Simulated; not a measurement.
# How the smallest direct gap on the k points sampled of fluorite ZrO2 (high-temperature phase) moves with the method

No measured value is used here.

```json
[
 {"level (code)": "LDA", "value (eV)": "3.66", "cell (Å³/atom)": "10.99"},
 {"level (code)": "PBE", "value (eV)": "3.80", "cell (Å³/atom)": "10.99"},
 {"level (code)": "r²SCAN+SOC", "value (eV)": "4.29", "cell (Å³/atom)": "10.99"},
 {"level (code)": "HSE06+SOC", "value (eV)": "5.38", "cell (Å³/atom)": "10.99"},
 {"level (code)": "Hartree–Fock", "value (eV)": "?", "cell (Å³/atom)": "11.07"}
]
```

Problem. Fill in the missing entries.

Solution. 
- Hartree–Fock, value (eV): 13.90

At these levels the smallest gap is indirect and lower: LDA 3.25, PBE 3.36, r²SCAN+SOC 3.89, HSE06+SOC 4.98 eV. Computed values are for a static lattice. Levels without +SOC have no spin–orbit coupling; where heavier elements are present it shifts gaps, mostly down, and can invert bands.  LDA, PBE, r²SCAN+SOC, HSE06+SOC, Hartree–Fock: symmetry holds this phase in the static calculation, where it need not be a minimum. Values are at a cell published in a first-principles study; Hartree–Fock at the level's own equilibrium cell. Cutoffs and k meshes differ between the levels. The program's density-functional and Hartree–Fock values are scalar-relativistic unless marked +SOC, with PAW data made under PBE.
